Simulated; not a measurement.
# Ba2HfO4, pressure series

Start from Ba₂HfO₄ (space group I4/mmm, No. 139; a = 4.173 Å, c = 13.431 Å; a cell from a computed database, its experimental status unchecked).

Cell and atoms are relaxed at each pressure.

Computed with PBE-D3(BJ) (PAW, no spin-orbit coupling), earlier PAW set.

```json
[
 {"pressure (GPa)": "-1", "volume per atom (Å³/atom)": "16.852"},
 {"pressure (GPa)": "0", "volume per atom (Å³/atom)": "16.704"},
 {"pressure (GPa)": "0.3", "volume per atom (Å³/atom)": "16.661"},
 {"pressure (GPa)": "0.7", "volume per atom (Å³/atom)": "16.606"},
 {"pressure (GPa)": "1.5", "volume per atom (Å³/atom)": "?"},
 {"pressure (GPa)": "3", "volume per atom (Å³/atom)": "16.300"},
 {"pressure (GPa)": "5", "volume per atom (Å³/atom)": "16.059"},
 {"pressure (GPa)": "7.5", "volume per atom (Å³/atom)": "15.784"},
 {"pressure (GPa)": "10", "volume per atom (Å³/atom)": "15.533"}
]
```

### Question
Fit the third-order Birch–Murnaghan form P(V) = (3B₀/2)[(V₀/V)^(7/3) − (V₀/V)^(5/3)]·[1 + (3/4)(B₀′ − 4)((V₀/V)^(2/3) − 1)] (squares taken in P) to the rows shown and predict the withheld row.

### Answer
Least squares on the printed values gives V₀ = 16.704 Å³/atom, B₀ = 116 GPa, B₀′ = 4.8; this predicts 16.495 Å³/atom, and the run gives 16.496 Å³/atom, in agreement.

Load acts through the strain it causes; cell and atoms are relaxed under it. No phonon test of stability was made. No other phases were tried under pressure.
